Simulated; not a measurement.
Consider HgTe in the zinc blende structure (space group F-43m, No. 216).

```
HgTe
1.0
    0.00000     3.32535     3.32535
    3.32535     0.00000     3.32535
    3.32535     3.32535     0.00000
Te Hg
1 1
Direct
  0.75000   0.75000   0.75000
  0.00000   0.00000   0.00000
```

The other end (x = 1) is CdTe in the zinc blende structure (space group F-43m, No. 216): 36.24 Å³/atom, gap 0.58 eV.

Level of theory: PBE, PAW, cutoff 420 eV, scalar-relativistic without spin-orbit coupling, earlier PAW set.

Cd replaces a fraction x of Hg; each row is one arrangement (x, atoms in the cell, starting space group or random), fully relaxed.

One change was made to it. Results:

The volume per atom drops by 0.26 Å³ to 36.51 Å³; the mean first-shell distances comes out as Hg–Te 2.878 Å (end compound 2.880 Å), Cd–Te 2.868 Å (end compound 2.866 Å); the band gap remains zero.

**Question.** Which change produced these results?
A) x(Cd) = 0.333, 6 atoms, Imm2
B) x(Cd) = 0.5, 8 atoms, P-4m2
C) x(Cd) = 0.333, 6 atoms, I-4m2

**Answer.** B, x(Cd) = 0.5, 8 atoms, P-4m2. For comparison, the mean first-shell distances in the other runs: x(Cd) = 0.333, 6 atoms, Imm2 gives Hg–Te 2.878 Å (end compound 2.880 Å), Cd–Te 2.869 Å (end compound 2.866 Å); x(Cd) = 0.333, 6 atoms, I-4m2 gives Hg–Te 2.879 Å (end compound 2.880 Å), Cd–Te 2.868 Å (end compound 2.866 Å).

Each cell is one ordered arrangement of few atoms, which overstates ordering effects compared with a random alloy. With Hg and Te present, leaving out spin-orbit coupling can change the band edges. Stability against distortions was not tested. All final runs are without spin polarisation. A zero or small gap of CdHgTe2, HgTe and CdHg2Te3 can be the functional's error rather than a property of the material.
